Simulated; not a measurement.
We consider antifluorite K2O, described by revPBE (PAW).

Input file:

Input:
```yaml
crystal:
  lattice:
    - [0.0, 3.2597501807, 3.2597501807]
    - [3.2597501807, 0.0, 3.2597501807]
    - [3.2597501807, 3.2597501807, 0.0]
  atoms:
    - { symbol: K, position: [0.25, 0.25, 0.25] }
    - { symbol: K, position: [0.75, 0.75, 0.75] }
    - { symbol: O, position: [0.0, 0.0, 0.0] }
basis:
  ecutwfc: 520
  ecutrho_ratio: 4
  xc_grid: 2
kpoints:
  mp_grid: { grid: [10, 10, 10] }
hamiltonian:
  xc: revpbe
  dispersion: none
  pseudopotentials: { kind: paw }
scf:
  occupations: { method: fermi_dirac, width: 0.01 }
  convergence: { dr2_threshold: 0.0000000003 }
output:
  forces: true
  stress: true
  eigenvalues: true
```

Output (set-up and result lines):

```
Crystal: 3 atoms, lattice volume = 69.276 Å³
Basis set: ecut = 520 eV, 1837 PW (Γ), exchange–correlation on 72×72×72 points (8 copies of the dense FFT grid, shifted against one another)
Bands: 16, of which v1, the nominal top of the filled ones, is band 12 counted from 1 (11 counted from 0)
Symmetry: 48 space group operations
Space group: Fm-3m (ITA 225), of the structure as read, at distance tolerance 4.1e-5 Å
k-points: 47 of 1000
Functional: x = revpbe(κ = 1.245, μ = 0.2195149727645171), c = pbe(β = 0.06672455060314922)
SCF iter   1: F=—  HF=-3650.882406 eV  |F-HF|=—  |Δ(HF+E_count)|=         —  Δρ=5.87e-3  dr2=3.21e-2
SCF iter   2: F=—  HF=-3650.888453 eV  |F-HF|=—  |Δ(HF+E_count)|=   6.05e-3  Δρ=9.29e-3  dr2=5.71e-2
  ...
SCF iter   8: F=—  HF=-3650.878757 eV  |F-HF|=—  |Δ(HF+E_count)|=   3.90e-9  Δρ=1.37e-6  dr2=1.22e-9
SCF iter   9: F=-3650.878757 eV  HF=-3650.878757 eV  |F-HF|=3.64e-12  |Δ(HF+E_count)|=  4.87e-11  Δρ=7.86e-8  dr2=5.72e-12
SCF 1 converged in 9 iterations: F = -3650.878757 eV  dr2 = 5.72e-12
SCF converged after 9 iterations
Free energy (F): -3650.878757 eV
Internal energy: -3650.878757 eV  (E = F + TS)
E sigma→0 (E₀):  -3650.878757 eV
Fermi energy:    5.752824 eV
--- Forces (eV/Å), atoms counted from 1 ---
  atom   1  K      0.00000000     0.00000000     0.00000000
  atom   2  K     -0.00000000    -0.00000000    -0.00000000
  atom   3  O     -0.00000000     0.00000000     0.00000000
--- Stress (GPa, compression-positive) ---
        1.012406       0.000000      -0.000000
        0.000000       1.012406       0.000000
        0.000000      -0.000000       1.012406
  P = ⅓ Tr σ = 1.0124 GPa (10.124 kbar)
```

The cell is one volume of an energy–volume scan, off the minimum.

The PAW data were made under PBE.

It cost roughly 3 core-seconds of CPU time.
